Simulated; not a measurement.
A periodic model of amorphous In₉Ga₉Zn₉O₃₅F₂: The frame is taken from the quench, at a set temperature of 300 K (mean kinetic temperature of the stretch 328 K), run with the CHGNet potential and a short-range wall. O and F atoms were pushed apart under 1.9 Å during the dynamics, to hinder bonds among them. The volume is set by the preparation, not predicted. It is a model cell: composition and starting density were chosen by hand, and all elements were melted together. The stretch lasted under a few ps.

```xyz
64
Lattice="9.3174 0.0000 0.0000 0.0000 9.3174 0.0000 0.0000 0.0000 9.3174" Properties=species:S:1:pos:R:3 pbc="T T T"
In     1.7213     5.4105     1.5856
In     8.3505     7.1845     9.2102
In     9.1657     5.9824     5.3117
In     7.7404     0.7492     2.3301
In     4.4652     1.3178     5.9117
In     3.3150     4.1910     4.6279
In     4.6213     7.5271     8.0436
In     2.3037     2.2977     8.9457
In     4.6481     2.8113     2.2362
Ga     1.6472     5.4527     7.6297
Ga     6.6420     7.0473     3.3018
Ga     4.9833     8.5085     1.5254
Ga     6.0770     5.2414     0.4993
Ga     3.7849     7.4812     4.4840
Ga     7.8625     4.5650     3.1424
Ga     8.9861     0.8755     7.9991
Ga     1.3685     2.0143     2.6879
Ga     8.6730     3.3535     0.4390
Zn     6.2057     5.2195     5.9875
Zn     7.0941     2.3952     5.2839
Zn     0.3989     7.7250     3.1195
Zn     4.3565     3.8632     7.8364
Zn     0.8787     3.0104     6.0563
Zn     1.8986     8.8762     0.8717
Zn     6.1644     1.4869     8.6474
Zn     1.7454     8.4932     6.6202
Zn     7.8117     8.7181     5.5677
O      9.3150     5.5843     3.0842
O      0.8075     7.2538     1.0084
O      1.4378     0.2741     8.3058
O      6.0972     7.2367     0.3268
O      1.0132     3.3309     1.3324
O      3.5484     7.8553     0.6859
O      5.9197     2.6925     6.9436
O      7.9237     5.0693     0.2598
O      9.1872     6.0170     7.4521
O      6.8539     0.6607     4.3791
O      2.9503     2.6181     7.0410
O      5.7056     0.9092     1.3779
O      8.0749     8.6556     7.5623
O      8.0772     1.4652     0.1713
O      5.2023     3.4786     0.3338
O      2.4883     4.7244     9.0391
O      3.2002     8.9997     5.3364
O      0.3190     8.0881     5.0585
O      0.6086     0.3677     2.2619
O      1.5985     4.8527     5.7894
O      5.1014     8.1128     3.3415
O      4.3975     5.8725     5.0560
O      7.8078     2.9887     2.2405
O      7.7088     4.2722     5.0600
O      2.9641     1.6387     1.5179
O      6.3046     5.4277     2.4612
O      7.1241     6.9430     5.0624
O      4.9725     2.7670     4.3937
O      7.8770     8.0027     2.2944
O      5.4180     5.5296     7.7563
O      2.7701     6.9929     7.2824
O      3.3247     4.4729     2.5628
O      1.7779     2.5554     4.3069
O      4.9718     0.1602     7.7443
O      0.2201     2.7641     7.9396
F      2.2540     6.8076     3.4883
F      8.9128     1.4267     5.8907
```

Method: PBE, scalar-relativistic without spin-orbit coupling (plane waves to 420 eV, PAW). Sampling: the zone centre alone; Fermi-Dirac width 0.02 eV; no spin polarisation.

Task: What static pressure (without the ions' kinetic part) does the frame have on this sampling and cutoff?

Result: 2.33 GPa

Task: List the forces that the calculation returns.

Result: 
```csv
atom,Fx,Fy,Fz
In1,0.61,-0.29,0.36
In2,-0.25,-0.20,-0.97
In3,0.03,0.68,0.77
In4,-0.87,1.27,0.14
In5,-0.17,-0.75,0.80
In6,-0.96,-0.20,-0.42
In7,-0.86,-0.79,0.27
In8,-1.21,0.38,0.72
In9,0.10,-0.84,-0.37
Ga10,0.20,1.83,-0.77
Ga11,-0.41,0.53,-0.06
Ga12,0.26,0.70,-0.55
Ga13,-0.16,-0.22,-0.54
Ga14,-0.39,0.07,0.39
Ga15,-1.25,-1.65,-0.44
Ga16,0.62,0.39,-0.47
Ga17,0.85,-0.28,-1.25
Ga18,-0.46,-0.75,-0.39
Zn19,-0.37,0.64,-0.09
Zn20,-0.47,-0.18,-0.08
Zn21,-0.19,0.91,-0.59
Zn22,0.52,0.22,-0.06
Zn23,0.44,-0.48,-0.01
Zn24,0.36,-0.01,-0.45
Zn25,-0.30,-0.05,0.31
Zn26,-0.23,-0.07,-0.48
Zn27,0.01,0.56,0.14
O28,1.00,0.58,0.69
O29,0.10,-0.95,-0.02
O30,0.12,0.33,0.15
O31,0.40,-0.14,0.44
O32,-0.75,-0.24,-0.18
O33,-0.37,0.17,0.04
O34,0.15,-0.57,0.03
O35,0.04,-0.67,0.18
O36,0.50,0.23,0.31
O37,0.52,0.55,0.22
O38,1.25,0.33,-0.98
O39,0.19,-0.27,0.33
O40,-0.16,0.04,0.54
O41,-1.10,0.36,0.46
O42,0.66,1.04,-0.02
O43,0.48,-0.79,-0.59
O44,0.47,0.34,-0.24
O45,0.70,-0.49,0.51
O46,0.02,0.77,0.43
O47,0.08,-0.41,0.33
O48,-0.19,-0.29,-0.62
O49,1.03,-0.06,0.54
O50,-0.13,-0.57,0.24
O51,-0.06,-0.22,-0.28
O52,-0.22,-0.60,0.11
O53,-0.09,-0.42,0.45
O54,-0.12,-1.15,0.41
O55,-0.73,0.25,-0.69
O56,-0.53,-0.62,-0.15
O57,0.16,-0.25,0.24
O58,-0.79,-0.46,-0.11
O59,0.14,-0.01,0.06
O60,0.29,0.53,1.19
O61,0.20,1.24,-0.74
O62,0.52,0.56,0.55
F63,0.70,0.50,0.03
F64,0.12,-0.05,0.26
```
(forces in eV/Å)
